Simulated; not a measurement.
Worked example: self-consistent single point of a (001) slab of AlAs (cut from a parent of space group no. 216; 8 atoms in the cell).

Level of theory: PBEsol, PAW files made with PBE (plane waves).

```
CELL_PARAMETERS angstrom
      4.10932     0.00000     0.00000
     -4.10932     4.10932     0.00000
      0.00000     0.00000    19.93270
ATOMIC_POSITIONS crystal
  Al 0.00000 0.00000 0.46441
  Al 0.00000 0.50000 0.32203
  Al 0.00000 0.00000 0.74916
  Al 0.00000 0.50000 0.60678
  As 0.50000 0.50000 0.25084
  As 0.50000 0.00000 0.39322
  As 0.50000 0.50000 0.53559
  As 0.50000 0.00000 0.67797
```

Reference input (self-consistent single point, DFT, PBEsol, plane waves, PAW files made with PBE): kpoints.mp_grid.grid = 6 6 1; hamiltonian.xc = pbesol; hamiltonian.pseudopotentials = {kind: paw} (the program's default PAW files); scf.occupations.method = fermi_dirac; scf.occupations.width = 0.1 eV; efield.axis = 3; efield.dipole_correction = true. This run's input differs from it in these lines:

Input:
```diff
@@ -23,3 +23,3 @@
 scf:
-  occupations: { method: fermi_dirac, width: 0.1 eV }
+  occupations: { method: fermi_dirac, width: 0.01 eV }
 output:
```

Output (repeated stretches shortened):

```
SCF iter   1: F=—  HF=-21351.241702 eV  |F-HF|=—  |Δ(HF+E_count)|=         —  Δρ=2.97e-2  dr2=2.70e1  ethr=3.10e-3  p=0.002 e·Å  D=1.23e-3 V/Å  ΔV_dip=-0.02 eV  dr2_dipole=2.83e1  V_vac-E_F(+/−)=5.69/5.72 eV  ⟨swp⟩=7.0  Hψ=2941  notcnv=0
all-band conjugate gradients solve this SCF's bands
efield: sawtooth ramp at fractional position 0.9500 (placed from the atoms, in the widest stretch of the axis that holds none …
   [... lines left out ...]
WARN: efield: at this solve's end the planar-averaged density reaches 5.76e-4 e/Å³ inside the ramp window [0.8998, 0.1002] (bound 1e-5 e/Å³) …
SCF 1 converged in 12 iterations: F = -21349.444251 eV  dr2 = 5.60e-8
Free energy (F): -21349.444251 eV
Internal energy: -21349.442336 eV  (E = F + TS)
E sigma→0 (E₀):  -21349.443294 eV
Entropy (-TS):   -0.001915 eV (-0.239 meV/atom)
Fermi energy:    1.015077 eV
Dipole field:    D = 0.071664 V/Å  (p = 0.133304 e·Å, saw-weighted, corrected)
Work function:   Φ+ = withheld (plateau slope 5.1e-2 eV/Å)   Φ− = withheld (plateau slope 1.4e-2 eV/Å)
Levels:          The Fermi level and band energies are counted from a zero that moves with the ramp; work functions are not
Vacuum region:   at the solve's end the planar-averaged density reaches 5.76e-4 e/Å³ inside the ramp window [0.8998, 0.1002] (bound 1e-5 e/Å³)
--- Forces (eV/Å), atoms counted from 1 ---
  atom   1  Al     0.00000000     0.00000000    -0.36059379
  atom   2  Al     0.00000000     0.00000000    -0.38189638
  atom   3  Al     0.00000000     0.00000000     0.05329677
  atom   4  Al     0.00000000     0.00000000    -0.36685911
  atom   5  As     0.00000000     0.00000000     0.43577938
  atom   6  As     0.00000000     0.00000000     0.37708938
  atom   7  As     0.00000000     0.00000000     0.28650384
  atom   8  As     0.00000000     0.00000000    -0.04372585
```

The run converged in 12 iterations. Against the reference run the free energy goes up by 10.8 meV/atom and the largest force goes from 0.361 to 0.436 eV/Å.

The starting cell comes from a database of computed structures (which also holds hypothetical and non-ambient phases and stackings), without a prior relaxation at this level. The slab is cut from that crystal, and its faces are unrelaxed. Its lattice was rescaled in the plane by a random factor within 2.5 % of one. Spin polarisation is off, though cut faces can carry moments; the slab shows no gap.
